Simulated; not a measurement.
## GaSe in the beta-GaS type structure (space group P6_3/mmc, No. 194; layered, stacked along the Cartesian z axis)

Space group P6₃/mmc (No. 194); a = 3.7694 Å, b = 3.7694 Å, c = 15.9642 Å, α = 90.00°, β = 90.00°, γ = 120.00°

```json
[
 {"atom": "Ga", "site": "4f", "symmetry": "3m.", "x": "0.3333", "y": "0.6667", "z": "0.1735"},
 {"atom": "Se", "site": "4f", "symmetry": "3m.", "x": "0.6667", "y": "0.3333", "z": "0.0997"}
]
```

Level of theory: PBE-D3(BJ), no spin-orbit coupling, earlier PAW set. Γ-centred 10×10×2 mesh, Fermi–Dirac width 0.05 eV.

- Volume per atom: 24.55 Å³
- Density: 5.03 g/cm³
- Band gap: 0.87 eV, direct at Γ
- Electron mass (principal values): 0.095, 0.12, 0.12 mₑ
- Hole mass (principal values): 0.082, 1.5, 1.5 mₑ
- Lowest conduction-band minima above the VBM: Γ 0.87 eV; M (1/2, 0, 0) 1.02 eV; K (1/3, 1/3, 0) 1.43 eV
- Total energy: -4626.926 eV/atom (σ→0; compares only within this code and set-up)

Masses are band curvatures over ±0.01 Å⁻¹ around the edge. Stability against distortions was not tested.
